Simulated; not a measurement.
Start from PbTiO3 (space group P4mm, No. 99; a = 3.8426 Å, c = 4.4859 Å). Axes: x, y, z lie along a, b, c of the conventional cell.

Computed with r2SCAN, no spin-orbit coupling, earlier PAW set.

Strains are applied to the cell and any free atomic positions relax; under biaxial strain the out-of-plane vector relaxes too.

One change was made to it. Results:

The hole mass (principal values) goes from 0.34, 0.60, 1.0 mₑ (at X) to 0.42, 0.68, 1.1 mₑ (at X); the gap character remains indirect, X → Z; the smallest direct gap stays essentially unchanged (3.16 eV against 3.17 eV).

Question: Which of these changes matches the shifts?
A) isotropic strain +5.26 %
B) biaxial strain +1.67 %, plane normal [001], relaxed out of plane
C) uniaxial strain ε_yy = −1.13 %
D) isotropic strain +2.31 %
E) isotropic strain +5.83 %

Answer: D, isotropic strain +2.31 %. For comparison, the hole mass in the other runs: isotropic strain +5.83 % gives 0.58, 0.81, 1.3 mₑ (at X); isotropic strain +5.26 % gives 0.56, 0.79, 1.3 mₑ (at X); uniaxial strain ε_yy = −1.13 % gives 0.33, 0.58, 0.99 mₑ (at X); biaxial strain +1.67 %, plane normal [001], relaxed out of plane gives 0.31, 0.68, 1.0 mₑ (at X).

With Pb present, leaving out spin-orbit coupling can change the band edges. Effective masses come from finite differences of ±0.01 Å⁻¹. No phonon test of stability was made. All final runs are without spin polarisation. Labels are those of the standard path for the cell's own space group.
